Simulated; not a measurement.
A thermal frame of KZnF3 (cubic perovskite), cell K8Zn8F24, started from the crystal [in the run: it stayed crystalline]. Computed with PBE (plane waves, PAW).

plane-wave cutoff: 420 eV
k-points: Γ only
spin: not polarised; no spin-orbit coupling

A check of the k-sampling: on the last frame of the same run a denser mesh moved the PBE forces by 0.008 eV/Å rms, the static pressure by 0.02 GPa and the free energy by -1 meV/atom.

```xyz
40
Lattice="8.6488 0.0000 0.0000 0.0000 8.6488 0.0000 0.0000 0.0000 8.6488" Properties=species:S:1:pos:R:3:forces:R:3 pbc="T T T"
F     2.2263   -0.4477    2.0042  -0.272  -0.632  -0.045
F    -0.0166    1.9738    2.3506   0.701  -0.030  -0.691
F     2.5015    1.7355   -0.2047  -0.451   0.053   0.841
K     0.4303   -0.4086    0.0456  -0.244  -0.015  -0.052
Zn    2.0297    2.2095    1.9528   0.509  -2.419   0.875
F     2.1883   -0.7936    6.6946  -0.044   0.182  -0.222
F     0.1748    1.6356    6.8865  -0.412   0.149  -0.617
F     2.3105    2.0902    4.2605  -0.920  -0.020   0.510
K    -0.4353   -0.3638    3.7097   0.698  -0.315   0.129
Zn    2.1478    1.9302    6.4411   0.919  -0.734  -0.424
F     2.4805    3.9594    1.9334   0.154   1.915  -0.210
F    -0.0087    6.2642    2.0051   0.412  -0.159   0.049
F     2.0532    5.9590   -0.0631   0.323   0.002   0.509
K     0.1991    4.1623   -0.0484  -0.626  -0.224   0.215
Zn    2.4773    6.2228    1.9619   0.110   0.234   0.817
F     2.1898    3.8247    6.8075  -0.054   1.363  -0.396
F     0.0159    5.5963    6.4188  -0.114   0.603  -0.583
F     2.4021    6.0443    4.3490  -0.125  -0.214  -0.066
K    -0.2644    3.6268    4.6333   0.395   0.333  -0.648
Zn    2.0992    5.9078    6.5579   0.007   0.766  -1.381
F     6.3578   -0.4937    1.9540   0.505   0.783   0.184
F     4.1084    1.3724    2.3849   0.853   0.946  -0.711
F     6.5007    1.4466    0.0580   0.059   0.495  -0.297
K     4.4689   -0.1854   -0.0199  -0.219  -0.155   0.066
Zn    6.3183    1.7194    2.2533  -0.475   0.035  -0.919
F     6.6041   -0.4029    6.0807   0.270   1.266   0.340
F     4.2027    1.8269    6.1426   0.192  -0.033   0.646
F     6.7239    1.6680    4.1688  -0.370   0.067   0.497
K     4.1008   -0.0008    4.4729  -0.139  -0.741  -0.213
Zn    6.7489    1.6482    6.5428  -0.522   0.512   0.453
F     6.3766    4.1120    2.2989   0.133  -1.023  -0.340
F     4.6253    6.2486    1.7661  -1.375  -0.305  -0.257
F     6.8830    5.9373   -0.2254  -0.215   0.254  -0.072
K     4.2258    4.4060   -0.3010   0.833  -0.356   0.264
Zn    6.6673    6.0714    1.7530  -0.539  -0.052   0.435
F     6.5293    3.7348    6.4187   0.136  -1.263   0.022
F     4.6662    6.1259    6.3422   0.207  -0.015   0.287
F     6.3675    6.1121    4.0623   0.645   0.159   0.443
K     4.5132    4.1973    4.6533  -0.193  -0.227  -0.553
Zn    6.7707    6.3395    5.9508  -0.750  -1.185   1.113
```

Question: At which temperature was this frame sampled?
A) 1000 K
B) 350 K
C) 1700 K
D) 590 K

Answer: A, 1000 K. The rms force component is 0.61 eV/Å.
